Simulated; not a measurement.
Step 1 of the relaxation of Ru vacancy + Re on the Ru site in hcp Ru, charge 0: positions (Å) and forces (eV/Å). Computed with PBE, PAW (plane waves to 420 eV). 4×4×4 shifted k-points, no spin polarisation. The relaxation began from host sites. No random moves were made, so the site's symmetry is held.

```
47
Lattice="8.1642 0.0000 0.0000 0.0000 9.4272 0.0000 0.0000 0.0000 8.5861" Properties=species:S:1:pos:R:3:forces:R:3 pbc="T T T"
Ru     0.0000     3.1429     3.2198   -0.0178   -0.5156   -0.0570
Ru     1.3607     0.7861     3.2198   -0.4456    0.2511    0.0463
Re     1.3607     3.9275     1.0733   -0.1833   -0.1171    0.0000
Ru     0.0000     1.5707     5.3663    0.0784   -0.0768    0.0000
Ru     0.0000     3.1429     7.5128   -0.0178   -0.5156    0.0570
Ru     1.3607     0.7861     7.5128   -0.4456    0.2511   -0.0463
Ru     1.3607     3.9275     5.3663   -0.0982   -0.0289    0.0000
Ru     0.0000     6.2843     1.0733   -0.0670   -0.0574    0.0000
Ru     0.0000     7.8565     3.2198   -0.0086    0.2272   -0.0166
Ru     1.3607     5.4997     3.2198    0.0417    0.0561    0.0168
Ru     1.3607     8.6411     1.0733   -0.0527    0.0677    0.0000
Ru     0.0000     6.2843     5.3663   -0.0972   -0.0354    0.0000
Ru     0.0000     7.8565     7.5128   -0.0086    0.2272    0.0166
Ru     1.3607     5.4997     7.5128    0.0417    0.0561   -0.0168
Ru     1.3607     8.6411     5.3663    0.0567    0.1276    0.0000
Ru     2.7214     1.5707     1.0733    0.2186   -0.0715    0.0000
Ru     2.7214     3.1429     3.2198   -0.1432   -0.0589    0.0787
Ru     4.0821     0.7861     3.2198    0.0253   -0.0327   -0.0445
Ru     4.0821     3.9275     1.0733   -0.0413    0.1171    0.0000
Ru     2.7214     1.5707     5.3663   -0.1295   -0.1735    0.0000
Ru     2.7214     3.1429     7.5128   -0.1432   -0.0589   -0.0787
Ru     4.0821     0.7861     7.5128    0.0253   -0.0327    0.0445
Ru     4.0821     3.9275     5.3663    0.0255    0.0403    0.0000
Ru     2.7214     6.2843     1.0733   -0.3173   -0.0056    0.0000
Ru     2.7214     7.8565     3.2198    0.0160   -0.0825   -0.0275
Ru     4.0821     5.4997     3.2198   -0.0263   -0.0050    0.0883
Ru     4.0821     8.6411     1.0733    0.0763    0.0828    0.0000
Ru     2.7214     6.2843     5.3663    0.0598   -0.0172    0.0000
Ru     2.7214     7.8565     7.5128    0.0160   -0.0825    0.0275
Ru     4.0821     5.4997     7.5128   -0.0263   -0.0050   -0.0883
Ru     4.0821     8.6411     5.3663    0.0254    0.0834    0.0000
Ru     5.4428     1.5707     1.0733   -0.2615   -0.0790    0.0000
Ru     5.4428     3.1429     3.2198    0.1779   -0.0737    0.0080
Ru     6.8035     0.7861     3.2198    0.4089    0.2469    0.0167
Ru     6.8035     3.9275     1.0733    0.1488   -0.0856    0.0000
Ru     5.4428     1.5707     5.3663    0.0661   -0.1329    0.0000
Ru     5.4428     3.1429     7.5128    0.1779   -0.0737   -0.0080
Ru     6.8035     0.7861     7.5128    0.4089    0.2469   -0.0167
Ru     6.8035     3.9275     5.3663    0.1203    0.0820    0.0000
Ru     5.4428     6.2843     1.0733    0.3536    0.0714    0.0000
Ru     5.4428     7.8565     3.2198    0.0031   -0.0725   -0.0419
Ru     6.8035     5.4997     3.2198   -0.0241    0.0271    0.0210
Ru     6.8035     8.6411     1.0733    0.0572    0.1249    0.0000
Ru     5.4428     6.2843     5.3663    0.0327    0.0146    0.0000
Ru     5.4428     7.8565     7.5128    0.0031   -0.0725    0.0419
Ru     6.8035     5.4997     7.5128   -0.0241    0.0271   -0.0210
Ru     6.8035     8.6411     5.3663   -0.0858    0.1340    0.0000
```

The cell's energy here lies 0.093 eV above the relaxed end, reached after 4 steps.
